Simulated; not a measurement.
## A worked fit of the energy against the vacuum, with one run withheld: the (001) slab of Ag (cut from a parent of space group no. 225; 4 atoms in the cell)

```yaml
crystal:
  lattice:
    - [2.90653, 0.00000, 0.00000]
    - [-2.90653, 2.90653, 0.00000]
    - [0.00000, 0.00000, 36.16570]
  atoms:
    - { symbol: Ag, position: [0.00000, 0.00000, 0.47158] }
    - { symbol: Ag, position: [0.00000, 0.50000, 0.41476] }
    - { symbol: Ag, position: [0.00000, 0.00000, 0.58524] }
    - { symbol: Ag, position: [0.00000, 0.50000, 0.52841] }
```

Computed with PBE (plane waves, PAW).

Base settings: basis.ecutwfc = 420 eV; kpoints.mp_grid.grid = 14 14 1; hamiltonian.xc = pbe; hamiltonian.pseudopotentials = {kind: paw} (the program's default PAW files); scf.occupations.method = fermi_dirac; scf.occupations.width = 0.1 eV.

The last step of the ladder, which sets the zero, is vacuum between outermost atoms (Å) = 30.0.

The starting cell has typed, rounded lattice constants, without a prior relaxation at this level. The slab is cut from that crystal, and its faces are unrelaxed. Its lattice was rescaled by up to half a per cent.

The differences are negative here: closer images bind.

An empirical form: the interaction of two facing surfaces decays exponentially with the gap, by the tails of the wave functions or, on ionic faces, by the in-plane pattern of charges: ln|ΔF| = a + b·d. One k-point is taken across the vacuum.

| vacuum (Å) | size of F less the last step's (meV/atom) | ln of it |
|---|---|---|
| 4.0 | 59.96 | 4.094 |
| 5.0 | 20.56 | 3.023 |
| 6.0 | ? | ? |
| 7.0 | 1.73 | 0.548 |
| 8.0 | 0.45 | -0.799 |

Task: Fit the line to the 4 rows given and predict the withheld one.

Result: Means: x̄ = 6.0000, ȳ = 1.7165. Σ(x − x̄)(y − ȳ) = -12.26 and Σ(x − x̄)² = 10.00, so b = -1.226 and a = ȳ − b·x̄ = 9.0725; the decay length is 0.82 Å. The largest residual of the fitted rows is 0.081. At x = 6.0 the line gives 1.716, that is 5.56 meV/atom. The run gave 6.18 meV/atom, a miss of 0.62 meV/atom (10 %). The table is a window of a longer ladder. The rows were chosen because the form fits them, the withheld one included, so this shows the method and is no test of the form.

Left out of this page: 7 runs of the series outside the window shown, repeating another row's setting, or not comparable.

Keys are those of the program.
